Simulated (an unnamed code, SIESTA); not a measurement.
An unnamed-code input for a self-consistent single point of NiO₂ (P6_3/mmc, 6 atoms in the cell) (DFT, PBEsol, plane waves, PAW files made with PBE):

Unnamed-code input:
```yaml
crystal:
  lattice:
    - [2.853907, 0.000000, 0.000000]
    - [-1.426954, 2.471556, 0.000000]
    - [0.000000, 0.000000, 10.344165]
  atoms:
    - { symbol: Ni, position_ang: [0.000000, 0.000000, 0.000000], spin: 2.0 }
    - { symbol: Ni, position_ang: [0.000000, 0.000000, 5.172083], spin: 2.0 }
    - { symbol: O, position_ang: [1.426955, 0.823851, 0.921458] }
    - { symbol: O, position_ang: [-0.000002, 1.647705, 9.422707] }
    - { symbol: O, position_ang: [-0.000002, 1.647705, 6.093541] }
    - { symbol: O, position_ang: [1.426955, 0.823851, 4.250624] }
kpoints:
  mp_grid: { grid: [10, 10, 3] }
hamiltonian:
  xc: pbesol
  pseudopotentials: { paw: { folder: ./paw }, kind: paw }
magnetization:
  spin_polarized: true
scf:
  occupations: { method: fermi_dirac, width: 0.1 eV }
output:
  forces: true
  eigenvalues: true
  stress: true
```

Q: Translate this input to SIESTA.

A: One input that does it (others would too):

```
# files in the folder: Ni.psml O.psml (PseudoDojo PBEsol standard)
SystemName  NiO2
SystemLabel nio2

NumberOfAtoms                6
NumberOfSpecies              2
%block ChemicalSpeciesLabel
  1 28 Ni
  2 8 O
%endblock ChemicalSpeciesLabel
LatticeConstant              1.0 Ang
%block LatticeVectors
     2.853907000    0.000000000    0.000000000
    -1.426954000    2.471556000    0.000000000
     0.000000000    0.000000000   10.344165000
%endblock LatticeVectors
AtomicCoordinatesFormat      Ang
%block AtomicCoordinatesAndAtomicSpecies
     0.000000000    0.000000000    0.000000000  1
     0.000000000    0.000000000    5.172082500  1
     1.426954760    0.823851176    0.921458218  2
    -0.000001760    1.647704824    9.422706782  2
    -0.000001760    1.647704824    6.093540718  2
     1.426954760    0.823851176    4.250624282  2
%endblock AtomicCoordinatesAndAtomicSpecies

XC.functional                GGA
XC.authors                   PBEsol
PAO.BasisSize                DZP
PAO.EnergyShift              0.01 Ry
MeshCutoff                   300 Ry
%block kgrid.MonkhorstPack
   10   0   0  0.0
    0  10   0  0.0
    0   0   3  0.0
%endblock kgrid.MonkhorstPack
OccupationFunction           FD
ElectronicTemperature        0.1 eV
Spin                         polarized
%block DM.InitSpin
  1 +2.00
  2 +2.00
  3 +0.00
  4 +0.00
  5 +0.00
  6 +0.00
%endblock DM.InitSpin

MaxSCFIterations             150
SCF.Mixer.Method             Pulay
SCF.Mixer.Weight             0.1
SCF.Mixer.History            8
SCF.DM.Tolerance             1.0E-05
Diag.ParallelOverK           true
WriteForces                  true
Charge.Mulliken              end
```

Basis settings and potentials, where a program has them, do not carry over. This input uses DFT, GGA PBEsol, numerical atomic orbitals DZP, PseudoDojo PBEsol standard norm-conserving potentials (rewritten from UPF to PSML).

The starting cell comes from a database of computed structures (which also holds hypothetical and non-ambient phases and stackings), without a prior relaxation at this level. For this run, on top of that: lattice scaled by 0.98.
